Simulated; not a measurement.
germanium, cell Ge64, at 300 K and a fixed volume of 23.89 Å³/atom (total pressure 2.6 GPa in the classical run, on this k-sampling). All values below come from PBE (plane waves, PAW). k-points: Γ only, where PBE leaves the static lattice without a gap, so the pressures and their thermal shifts belong to this sampling and aren't converged. The nuclei were sampled twice by Langevin dynamics: as classical particles (1.2 ps), and as quantum particles by path-integral MD with a ring of 4 beads (0.6 ps). The classical run's thermal shifts were scaled from its mean of 310 K to the target. The quantum run's weren't, though its ring centres also averaged 310 K, so part of the difference between the columns in potential energy, pressure and bond spread comes from temperature. k_BT = 25.9 meV.

```json
[
 {"quantity": "kinetic energy of the nuclei (meV/atom)", "classical nuclei": "(withheld)", "quantum nuclei": "(withheld)"},
 {"quantity": "potential energy above the static lattice (meV/atom)", "classical nuclei": "39 ± 1", "quantum nuclei": "42 ± 1"},
 {"quantity": "pressure above the static lattice's (GPa)", "classical nuclei": "(withheld)", "quantum nuclei": "0.58 ± 0.03"},
 {"quantity": "Ge-Ge bond: mean and spread (Å)", "classical nuclei": "2.501, 0.066", "quantum nuclei": "(withheld)"}
]
```

Question: Fill in the missing entries.

Answer: 
- kinetic energy of the nuclei (meV/atom), classical nuclei: 39
- kinetic energy of the nuclei (meV/atom), quantum nuclei: 41
- pressure above the static lattice's (GPa), classical nuclei: 0.52 ± 0.01
- Ge-Ge bond: mean and spread (Å), quantum nuclei: 2.500, 0.068
